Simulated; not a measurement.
Consider Ta in the bcc (W type) structure (space group Im-3m, No. 229; a = 3.320 Å; relaxed with 0.1 eV smearing). Axes: x, y, z lie along the cube axes.

Computed with DFT with PBE, PAW potentials and a 420 eV plane-wave cutoff, no spin-orbit coupling.

Base values:

| Quantity | Value |
|---|---|
| Shortest interatomic distance | 2.876 Å |
| Pressure | 0.0 GPa |

Perturbation: the cell is compressed by 2.00 % along z with no lateral relaxation; the atoms relax in the strained cell.

What happens to the shortest interatomic distance?

The shortest interatomic distance drops by 0.019 Å, from 2.876 Å to 2.857 Å.

Predict the new energy relative to the base.

The energy rises by 6.2 meV/atom.

Predict the new pressure.

The pressure (mean of the normal stresses, compression positive) goes from zero to 4.1 GPa.

No phonon test of stability was made. The final runs are not spin-polarised.
